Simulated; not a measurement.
## ZnF2: response to strain

Take ZnF₂ in the rutile structure (space group P4_2/mnm, No. 136) as the base.

```
ZnF2
1.0
    4.80114     0.00000     0.00000
    0.00000     4.80114     0.00000
    0.00000     0.00000     3.17490
Zn F
2 4
Direct
  0.00000   0.00000   0.00000
  0.50000   0.50000   0.50000
  0.30440   0.30440   0.00000
  0.80440   0.19560   0.50000
  0.19560   0.80440   0.50000
  0.69560   0.69560   0.00000
```

Strains are applied to the cell and any free atomic positions relax.

Method: Kohn–Sham DFT with the PBE functional, run with PAW and 420 eV plane waves, without spin-orbit coupling.

Notes on the quantities. pressure: mean of the normal stresses, compression positive; energy relative to the base: free energy F.

| change | band gap | pressure | electron mass | energy relative to the base | volume per atom |
|---|---|---|---|---|---|
| base | 3.52 eV | 0.00 GPa | 0.41 mₑ along c, 0.45 mₑ across (at Γ) | 0 meV/atom | 12.20 Å³ |
| isotropic strain −3.00 % | 3.62 eV | 11.27 GPa | 0.42 mₑ along c, 0.45 mₑ across (at Γ) | +34 meV/atom | 11.13 Å³ |
| isotropic strain −2.40 % | 3.59 eV | 8.59 GPa | 0.41 mₑ along c, 0.45 mₑ across (at Γ) | +21 meV/atom | 11.34 Å³ |
| isotropic strain −1.80 % | 3.57 eV | 6.15 GPa | 0.41 mₑ along c, 0.45 mₑ across (at Γ) | +12 meV/atom | 11.55 Å³ |
| isotropic strain −1.20 % | 3.56 eV | 3.91 GPa | 0.41 mₑ along c, 0.45 mₑ across (at Γ) | +5.1 meV/atom | 11.76 Å³ |
| isotropic strain −0.60 % | ? | ? | 0.41 mₑ along c, 0.45 mₑ across (at Γ) | ? | 11.98 Å³ |

**Question.** Some entries are withheld; estimate them.

**Answer.** 
- isotropic strain −0.60 %, band gap: 3.54 eV
- isotropic strain −0.60 %, pressure: 1.86 GPa
- isotropic strain −0.60 %, energy relative to the base: +1.3 meV/atom

Effective masses come from finite differences of ±0.01 Å⁻¹. Semilocal Kohn–Sham gaps tend to fall short of experiment. Stability against distortions was not tested.
